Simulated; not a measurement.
Consider the energy change from cell B to cell A (net 4 Co added and 4 Cu taken out, other atoms rearranged). Reaction: cell B + 4 Co (hcp) → cell A + 4 Cu (fcc). Negative: the products are lower in energy.

Cell A: a cell of composition Hf29Co4O58, 8.66 g/cm³, lattice held at the given values, so it may be under stress; spin state with PBE: parallel moments, net moment 8.0 μB a cell, k-point mesh 2×2×2.
```
CELL_PARAMETERS angstrom
     10.67283     0.00000     0.00000
      0.00000    10.67283     0.00000
      0.00000     0.00000    10.67283
ATOMIC_POSITIONS crystal
  Hf 0.30566 0.13953 0.57490
  Hf 0.10597 0.00445 0.31574
  Hf 0.02436 0.31047 0.40923
  Hf 0.25882 0.81647 0.52247
  Hf 0.57581 0.18337 0.74683
  Hf 0.87278 0.72890 0.04921
  Hf 0.77800 0.96314 0.84820
  Hf 0.94065 0.76258 0.69339
  Hf 0.55982 0.79588 0.04212
  Hf 0.36356 0.93140 0.81516
  Hf 0.42798 0.48615 0.58976
  Hf 0.24812 0.78106 0.06204
  Hf 0.35882 0.59632 0.29554
  Hf 0.95336 0.20884 0.06426
  Hf 0.59012 0.20935 0.06506
  Hf 0.77589 0.99941 0.21468
  Hf 0.18364 0.60838 0.83432
  Hf 0.34865 0.27863 0.30634
  Hf 0.57299 0.74923 0.67086
  Hf 0.91318 0.37500 0.75190
  Hf 0.62385 0.70815 0.36834
  Hf 0.11483 0.49572 0.12603
  Hf 0.27136 0.08228 0.06198
  Hf 0.10606 0.55161 0.56416
  Hf 0.85783 0.09790 0.55442
  Hf 0.08157 0.07179 0.79781
  Hf 0.97207 0.68502 0.33173
  Hf 0.31374 0.31121 0.84027
  Hf 0.48895 0.96818 0.36211
  O  0.73768 0.89702 0.03316
  O  0.21246 0.44770 0.94900
  O  0.45243 0.05705 0.67550
  O  0.71892 0.06329 0.68645
  O  0.54877 0.57387 0.26036
  O  0.39010 0.78717 0.36249
  O  0.02726 0.38577 0.58769
  O  0.75554 0.79246 0.69073
  O  0.14604 0.72698 0.66942
  O  0.91976 0.06329 0.92171
  O  0.90887 0.80138 0.87966
  O  0.27959 0.61324 0.48723
  O  0.95672 0.66545 0.52989
  O  0.09611 0.66683 0.99456
  O  0.79573 0.01056 0.40009
  O  0.83494 0.27640 0.48234
  O  0.60597 0.84557 0.23088
  O  0.58755 0.87064 0.48604
  O  0.77347 0.17348 0.11816
  O  0.52814 0.57492 0.74658
  O  0.00306 0.56175 0.75665
  O  0.40461 0.92406 0.02751
  O  0.41841 0.29925 0.65994
  O  0.94977 0.19627 0.71830
  O  0.21559 0.27819 0.45077
  O  0.44499 0.15452 0.42097
  O  0.19755 0.21663 0.72558
  O  0.09446 0.83079 0.40541
  O  0.39561 0.81363 0.65452
  O  0.90753 0.36323 0.94593
  O  0.79329 0.65734 0.35969
  O  0.70040 0.65222 0.02177
  O  0.64248 0.10473 0.90873
  O  0.18604 0.66023 0.21320
  O  0.36367 0.12769 0.89011
  O  0.94365 0.58551 0.15942
  O  0.90580 0.82892 0.20675
  O  0.40885 0.69097 0.11104
  O  0.40794 0.21468 0.12592
  O  0.30743 0.74080 0.87764
  O  0.02233 0.33401 0.20036
  O  0.06068 0.50771 0.37783
  O  0.13095 0.18606 0.97501
  O  0.55129 0.62283 0.52183
  O  0.95470 0.95452 0.68353
  O  0.27680 0.43780 0.21274
  O  0.19776 0.92846 0.16562
  O  0.26524 0.48668 0.70388
  O  0.21364 0.14924 0.24103
  O  0.96634 0.06868 0.20099
  O  0.51165 0.31772 0.88422
  O  0.18943 0.95121 0.91759
  O  0.42115 0.42906 0.41014
  O  0.58914 0.07512 0.22104
  O  0.28755 0.98925 0.43730
  O  0.03078 0.11789 0.45702
  O  0.21754 0.98387 0.67167
  O  0.55688 0.84676 0.84765
  Co 0.75322 0.46291 0.98280
  Co 0.61915 0.45888 0.13800
  Co 0.72916 0.35386 0.61088
  Co 0.63767 0.44082 0.78826
```

Cell B: a cell of composition Hf29Cu4O58, 8.68 g/cm³, lattice held at the given values, so it may be under stress; spin state with PBE: run without spin, k-point mesh 2×2×2.
```
CELL_PARAMETERS angstrom
     10.67283     0.00000     0.00000
      0.00000    10.67283     0.00000
      0.00000     0.00000    10.67283
ATOMIC_POSITIONS crystal
  Hf 0.30344 0.14555 0.57596
  Hf 0.11809 0.00730 0.31667
  Hf 0.02120 0.30173 0.40650
  Hf 0.25242 0.82118 0.52394
  Hf 0.54994 0.18669 0.76925
  Hf 0.86704 0.72493 0.03444
  Hf 0.75768 0.97221 0.86248
  Hf 0.92171 0.75178 0.67484
  Hf 0.55741 0.76895 0.09852
  Hf 0.37132 0.92840 0.81515
  Hf 0.41723 0.49359 0.58906
  Hf 0.23739 0.78711 0.05642
  Hf 0.36987 0.60900 0.29955
  Hf 0.96882 0.19752 0.05767
  Hf 0.61044 0.21216 0.09216
  Hf 0.78659 0.99238 0.22012
  Hf 0.16686 0.62052 0.83188
  Hf 0.35279 0.28648 0.31031
  Hf 0.57046 0.74938 0.67121
  Hf 0.91421 0.36741 0.75162
  Hf 0.65625 0.71933 0.39820
  Hf 0.11582 0.48031 0.13620
  Hf 0.29221 0.08565 0.06404
  Hf 0.10359 0.54662 0.55707
  Hf 0.85643 0.08440 0.55620
  Hf 0.07991 0.06039 0.78628
  Hf 0.98398 0.67939 0.31426
  Hf 0.29737 0.32000 0.85034
  Hf 0.48835 0.97366 0.37339
  O  0.73279 0.89901 0.04340
  O  0.19669 0.46600 0.95449
  O  0.44661 0.05910 0.67394
  O  0.71384 0.07865 0.69708
  O  0.55372 0.63522 0.25487
  O  0.37849 0.80022 0.36340
  O  0.01699 0.38358 0.58252
  O  0.74999 0.73844 0.60093
  O  0.13256 0.72508 0.66441
  O  0.93028 0.05214 0.92108
  O  0.84590 0.79152 0.84960
  O  0.27602 0.61278 0.48783
  O  0.96624 0.66450 0.50817
  O  0.07056 0.71587 0.96817
  O  0.81117 0.98093 0.40676
  O  0.83662 0.25583 0.46374
  O  0.62261 0.85635 0.25866
  O  0.58072 0.88385 0.50180
  O  0.79297 0.17066 0.12645
  O  0.52276 0.57473 0.73351
  O  0.98516 0.56063 0.74874
  O  0.41722 0.91155 0.02527
  O  0.41451 0.30419 0.65736
  O  0.94914 0.18819 0.70901
  O  0.21815 0.28596 0.45342
  O  0.44597 0.16101 0.42547
  O  0.19526 0.21133 0.73046
  O  0.09846 0.83181 0.39485
  O  0.39059 0.80815 0.65533
  O  0.93503 0.33711 0.93127
  O  0.79994 0.61587 0.34148
  O  0.68843 0.65228 0.02622
  O  0.64204 0.12230 0.92779
  O  0.16865 0.66229 0.20629
  O  0.38499 0.12940 0.88681
  O  0.94833 0.57970 0.13484
  O  0.89765 0.81410 0.20009
  O  0.38639 0.68125 0.10997
  O  0.42426 0.21626 0.13612
  O  0.30175 0.74165 0.87406
  O  0.02416 0.32189 0.20227
  O  0.06477 0.49814 0.36681
  O  0.16189 0.20413 0.98280
  O  0.53335 0.63161 0.50683
  O  0.95027 0.94333 0.67243
  O  0.28514 0.44503 0.21515
  O  0.21596 0.93484 0.16652
  O  0.25175 0.48707 0.70767
  O  0.22267 0.15478 0.24040
  O  0.97829 0.05208 0.19791
  O  0.48849 0.34098 0.88397
  O  0.19968 0.96432 0.91789
  O  0.43295 0.43856 0.40483
  O  0.60613 0.08310 0.23989
  O  0.28756 0.99650 0.44249
  O  0.03697 0.11418 0.45925
  O  0.21360 0.97737 0.66814
  O  0.57707 0.87230 0.81916
  Cu 0.64436 0.46010 0.04612
  Cu 0.73338 0.47238 0.24168
  Cu 0.73206 0.33983 0.58437
  Cu 0.63989 0.43224 0.76403
```

Reference: Cu (fcc, Fm-3m), 1 atom in the cell; spin state with PBE: run without spin, k-point mesh 28×28×28 on the run's own vectors. Conventional cell: a = b = c = 3.630 Å, α = β = γ = 90.00°.

Reference: Co (hcp, P6₃/mmc), 2 atoms in the cell; spin state with PBE: parallel moments, net moment 3.2 μB a cell, k-point mesh 30×30×16 on the run's own vectors. Conventional cell: a = b = 2.4934 Å, c = 4.0369 Å, α = β = 90.00°, γ = 120.00°.

Plane-wave PAW calculations with the program, its default PAW set, cutoff 420 eV. The structures are at rest with PBE, within the held lattices. Neutral cells; Fermi-Dirac smearing of at most 0.10 eV in the solids, energies taken to zero width. A dispersion term (D3(BJ), or D4 for r2SCAN) was computed beside these levels and is taken off wherever the name lacks it. Space groups of crystals are read within 0.01 Å. Nuclei at rest; no vibrational terms. The structures are the rest points that the relaxations reached, not proven lowest. Spin-orbit coupling is left out. No Hubbard U is applied. No search over spin orders was made beyond those shown. No correction for cell size.

Give the value at the level PBE.

1.72 eV, for cell B + 4 Co (hcp) → cell A + 4 Cu (fcc).
